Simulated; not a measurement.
## Br on Al(111)

Model: Al(111), 3x3 cell, 4 layers, lowest layer fixed; cell 8.4 x 8.4 Å at 60°; about 7 Å thick over the host's atoms, 9 atoms held. All values below come from PBE-D3(BJ) (plane waves to 420 eV, PAW). k mesh 4 x 4 x 1. The slab states were run without spin polarisation. No spin-orbit coupling. Slab thickness, cell and mesh are as stated and are not converged limits. Barriers come from a climbing-image nudged elastic band between relaxed ends, or a saddle search from its top (force threshold 0.05 eV/Å), without zero-point or thermal terms. The saddle order is not shown. The ends were relaxed from one prepared geometry each. The lowest site is on top of a surface Al atom.

```
step                                                                        adsorption (eV)  barrier (eV)  reaction energy (eV)  product desorption (eV)                                                                                                                                                                                                   outcome
--------------------------------------------------------------------------  ---------------  ------------  --------------------  -----------------------  --------------------------------------------------------------------------------------------------------------------------------------------------------------------------------------------------------
Br adatom hops from its lowest site to the site near bridge between AlAl                  -             -                  0.03                        -  barrier 0.04 eV forward and 0.00 eV back, reaction energy +0.03 eV; one of the two barriers is within the noise of the band and under typical zero-point energies, so that side is barely a stable state
Br adatom hops from its lowest site to the site near hollow between AlAlAl                -             -                  0.06                        -                                                                                                                                              no image lies above the higher end, so the hollow is not shown to be a stable site; reaction energy +0.06 eV
Br adatom hops by one surface period along a (2.8 Å)                                      -             -                  0.00                        -   barrier 0.04 eV forward and 0.04 eV back, reaction energy 0.00 eV; both ends are equivalent lowest sites, so the two barriers are equal
```

Negative energies mean that energy is released. Adsorption energies are against the free molecule and the surface state that the step starts from.
